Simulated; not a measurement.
Structures of equal composition on the (0001) surface of wurtzite CdS (Cd plane on top): 2x2 S adatom at H3; 2x2 S adatom at T1; 2x2 S adatom at T4. The slabs share one bottom face, and each structure is named by its start. These are constructed structures in small cells; real faces may alloy, dewet or reconstruct in larger ones, and not all known structures of the face are among them. Slabs of about 14 Å with all that they carry, Fermi-Dirac smearing of 0.025 eV. Bottom of the slabs: H caps. Relaxed from the named starts with such symmetry as they have, on meshes of like density; energies extrapolated to zero smearing; no spin-orbit coupling, no U. Spin-polarised runs, if any, are marked in brackets, and their order is one that fits the cell; the others ran without spin.

Host crystal: wurtzite CdS, with a band gap (PBE, scalar-relativistic without spin-orbit coupling).

Level of theory: PBE (plane waves to 420 eV, PAW).

### Question
Rank these by energy per 1x1 cell (lowest first), as PBE gives it.

### Answer
2x2 S adatom at H3 (0.000 eV, gap 1.04 eV on the mesh), 2x2 S adatom at T4 (0.061 eV (1 S–S bonds broke), gap 0.84 eV on the mesh), 2x2 S adatom at T1 (0.449 eV, no gap over 0.04 eV on the mesh)
